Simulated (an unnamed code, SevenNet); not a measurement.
For MoSi₂ (P6₂22, No. 180, 9 atoms in the cell; start mp-8938; a measured phase of this formula has another space group), the machine-learned potential SevenNet-l3i5 (trained on PBE and PBE+U data) gives:

- equilibrium lattice constant a: 4.618 Å
- c axis length: 6.608 Å

Question: What does r²SCAN-D4 (plane waves, PAW; the unnamed code) give for the same quantities?

Answer: 
- lattice constant a: 4.569 Å (decreases by 1.1 %)
- lattice parameter c: 6.560 Å (drops by 0.7 %)

Changes are worked out from the printed values.

Unless a cell is named, each level is at its own relaxed cell (SevenNet-l3i5 13.56, r²SCAN-D4 13.18 Å³/atom).

Caveats: the relaxation could not lower the start's symmetry, so the cell can be a saddle point above a distorted one (SevenNet-l3i5, r²SCAN-D4). The unnamed code's density-functional and Hartree–Fock values are scalar-relativistic unless marked +SOC, with PAW data made under PBE.

A start named mp-… is a Materials Project structure, which need not be a measured phase.
